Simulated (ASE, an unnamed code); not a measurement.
CoSi2, cell Co32Si64, brought to this temperature after a much hotter stage [in the CHGNet run: it was liquid; mean temperature 2095 K (target 2000 K); density 4.31 g/cm³, volume +15 % from the start crystal's; mean pressure -0.6 GPa against a target of 0], 2000 K. 6 frames were taken from MD with the machine-learned potential CHGNet 0.3.0 (ASE) and computed both with PBE in the unnamed code and with the machine-learned potential CHGNet 0.3.0.

```json
{
  "plane_wave_cutoff": "420 eV",
  "k-points": "one point, (1/4, 1/4, 1/4)",
  "Fermi-Dirac width": "0.172 eV",
  "spin": "not polarised; no spin-orbit coupling"
}
```

The cell was prepared with CHGNet: melt: 800 steps of 1.5 fs, 2720 K, NVT (Langevin); cool: 230 steps of 1.5 fs, 2720 to 2000 K, NVT (Langevin); cool: 310 steps of 2.0 fs, 2000 K, Langevin with a Berendsen-type barostat every 10 steps; settle: 630 steps of 2.0 fs, 2000 K, Langevin with a Berendsen-type barostat every 10 steps; hold: 300 steps, 2000 K, NVT (Langevin) at the mean cell. Atoms moved only 2.1 Å² (mean square) in the hot stage, so mixing may be incomplete. Local magnetic moments are left out. On the run's last frame a denser k-mesh moved the forces by 0.034 eV/Å rms, the static pressure by 0.00 GPa and the free energy by 0 meV/atom, which is about how far such values are converged.

Task: Is the potential accurate for this state? Give its errors.

Result: 
```json
{
  "rms force component in DFT": "1.22 eV/Å",
  "rms force difference, CHGNet less DFT": "0.346 eV/Å",
  "relative_force_difference": "28 %",
  "slope of CHGNet against DFT forces": "0.92",
  "rms_difference_of_relative_energies": "4.8 meV/atom",
  "spread of DFT energies over the frames": "12.2 meV/atom",
  "static pressure, CHGNet less DFT": "-3.11 GPa",
  "force_difference_by_element": "Co 0.349, Si 0.345 eV/Å"
}
```
Forces are off by 28 % of their rms size. The potential was trained on another code's PBE and PBE+U relaxation paths of database crystals (MPtrj), so part of the difference is that of settings: a denser k-mesh moves the DFT forces of one frame by 0.034 eV/Å rms and its pressure by 0.00 GPa.
